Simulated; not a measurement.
System: Ca(OH)2 (P-3m1, No. 164). Method: LDA (plane waves, PAW).

Settings: plane-wave cutoff 520 eV, 12×12×8 k mesh (along the axes of the cell as run), Fermi–Dirac smearing 0.01 eV, scalar-relativistic PAW data made under PBE.

Equation-of-state points:

| V (Å³/atom) | E − E_lowest (meV/atom) |
|---|---|
| 9.397 | 2.66 |
| 9.593 | 0.62 |
| 9.788 | 0.00 |
| 9.984 | 0.59 |
| 10.180 | 2.20 |

**Question.** What bulk modulus B0 and pressure derivative B′ does a third-order Birch–Murnaghan fit give?

**Answer.** V0 = 9.786 Å³/atom, B0 = 49.4 GPa, B′ = 7.2 (fit to the energies at full precision).

Shape and atoms are relaxed at each volume.

Note: the relaxation could not lower the start's symmetry, so the cell can be a saddle point above a distorted one; the volume lies 11 % below that of the published cell.

Static lattice: no zero-point or thermal effects.

Cost on a shared machine: very roughly 4 core-minutes.
